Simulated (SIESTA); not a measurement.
A short convergence ladder for Zr2Si (I4/mcm, 6 atoms in the cell)

```
Zr2Si
1.0
   -3.29979     3.29979     2.64937
    3.29979    -3.29979     2.64937
    3.29979     3.29979    -2.64937
Zr Si
4 2
Direct
  0.15799   0.65799   0.81598
  0.84201   0.34201   0.18402
  0.65799   0.84201   0.50000
  0.34201   0.15799   0.50000
  0.75000   0.75000   0.00000
  0.25000   0.25000   0.00000
```

Base method: LDA PW92, numerical atomic orbitals DZP, PseudoDojo LDA standard norm-conserving potentials (rewritten from UPF to PSML) (SIESTA 5.4.2).

Base settings: XC.functional = LDA; XC.authors = PW92; potentials = PseudoDojo LDA standard; PAO.BasisSize = DZP; PAO.EnergyShift = 0.005 Ry; MeshCutoff = 350 Ry; kgrid.MonkhorstPack = 4 4 4; OccupationFunction = FD; ElectronicTemperature = 100 meV; MaxSCFIterations = 150.

Core times come from one kind of shared machine, to one figure; runs under 30 s give none.

**The force threshold of a relaxation**

On Zr2Si (Fmm2, 6 atoms in the cell): one atom moved by 0.15 angstrom.

In this ladder: MD.TypeOfRun = CG; MD.Steps = 40.

The mesh stays at the base's, so the ladder's end is converged at best in this setting alone.

Only quantities that move along the ladder and can be compared are tabulated. The largest force left is the length of an atom's force vector, while SIESTA tests each Cartesian component against the threshold, so the length can end above it.

| MD.MaxForceTol | free energy less the last step's (meV/atom) | largest force left (eV/Å) | relaxation steps | core time / last (rough) |
|---|---|---|---|---|
| 0.2 eV/Ang | 1.28 | 0.2693 | 2 | 0.2 |
| 0.05 eV/Ang | 0.00 | 0.0117 | 8 | 0.8 |
| 0.02 eV/Ang | 0.00 | 0.0117 | 8 | 0.8 |
| 0.005 eV/Ang | 0.00 | 0.0008 | 10 | 0.9 |
| 0.001 eV/Ang | 0.00 | 0.0008 | 10 | 1 |

Coarsest MD.MaxForceTol that holds the free energy within 0.2 meV/atom of the last step, with all finer ones: 0.05 eV/Ang; the step before is off by 1.3 meV/atom.

Coarsest MD.MaxForceTol that holds the largest force left within 0.005 eV/Å of the last step, with all finer ones: 0.005 eV/Ang; the step before is off by 0.011 eV/Å.

On the base run: the starting cell comes from a database of computed structures (which also holds hypothetical and non-ambient phases and stackings), without a prior relaxation at this level. Its lattice was rescaled by up to half a per cent. Values carry the incompleteness of an atom-centred basis. In the base run, with a pressure of about -6 GPa the cell is away from its equilibrium volume at this level.
